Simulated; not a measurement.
## Worked sum: formation energy of ZnO (wurtzite, P6₃mc) from the elements

This concerns the formation energy of ZnO (wurtzite, P6₃mc) from the elements. Reaction: Zn (hcp) + 1/2 O2 (gas) → ZnO (wurtzite). The sign is products less reactants. The value is per atom of the solid.

ZnO (wurtzite, P6₃mc), 4 atoms in the cell, strained: lattice held at the given values. Conventional cell: a = b = 3.237 Å, c = 5.222 Å, α = β = 90.00°, γ = 120.00°.

The program with PAW potentials; structures come from PBE relaxations, nuclei static, no net charge. The program runs with its PAW set soft_1. Other levels take these structures. The lattices are those relaxed with PBE or held as stated, so at other levels the solids can be strained, which adds to the spread. A dispersion term (D3(BJ), or D4 for r2SCAN) was computed beside these levels and is taken off wherever the name lacks it. Space groups of crystals are read within 0.01 Å.

Total energies of the cells in eV, at zero smearing width. They compare only within one column; the weights balance every element.

```
cell            atoms  weight          PBE   PBE+D3(BJ)
--------------  -----  ------  -----------  -----------
ZnO (wurtzite)      4      +1  -7773.67139  -7774.57239
Zn (hcp)            2      −1  -6638.06343  -6638.86662
O2 (gas)            2      −1  -1129.95062  -1129.95795
```

PBE: (-7773.67139) − (-6638.06343) − (-1129.95062) = -5.657 eV; dividing by 4 atoms gives -1.41 eV/atom.

PBE+D3(BJ): (-7774.57239) − (-6638.86662) − (-1129.95795) = -5.748 eV; dividing by 4 atoms gives -1.44 eV/atom.

What follows from the PBE value: A formula unit of ZnO has 2 atoms, so it forms with -1.4143 × 2 = -2.829 eV, or -273.0 kJ/mol at 96.485 kJ/mol per eV.
